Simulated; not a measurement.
# SnSe2, alloy series

Base system: SnSe2 in the CdI2 type structure (space group P-3m1, No. 164; a = 3.826 Å, c = 6.231 Å; layered, stacked along the Cartesian z axis).

The other end (x = 1) is SnO$_{2}$ in the CdI2 type structure (space group P-3m1, No. 164; a hypothetical phase, not in the database extracts checked; layered, stacked along the Cartesian z axis): 13.16 Å³/atom, gap 2.52 eV; this end may not be an ambient phase.

O replaces a fraction x of Se; each row is one arrangement (x, atoms in the cell, starting space group or random), fully relaxed.

Method: r2SCAN+rVV10, PAW, 500 eV (no spin-orbit coupling).

Notes on the quantities. mixing energy: to 0.01 eV only: unlike meshes or grids; against an end that may be hypothetical; gap character: in this cell's own zone, which can be folded.

| case | mixing energy | band gap | volume per atom | gap character |
|---|---|---|---|---|
| base | – | 0.94 eV | 26.33 Å³ | – |
| x(O) = 0.333, 9 atoms, R3 | +174 meV/atom | 0.46 eV | 22.61 Å³ | indirect, T → Γ |
| x(O) = 0.333, 9 atoms, C2/m | +61 meV/atom | 1.12 eV | 23.35 Å³ | indirect, A → V₂ |
| x(O) = 0.375, 12 atoms, P1 | +82 meV/atom | 1.22 eV | 22.81 Å³ | indirect, Y → Γ |
| x(O) = 0.375, 12 atoms, P3m1 | +0.23 eV/atom | zero | 20.54 Å³ | – |

These are small ordered cells, not random alloys; other orderings at the same x differ. Stability against distortions was not tested. All final runs are without spin polarisation. A zero or small gap of Sn4Se5O3 can be the functional's error rather than a property of the material. Labels are those of the standard path for the cell's own space group.
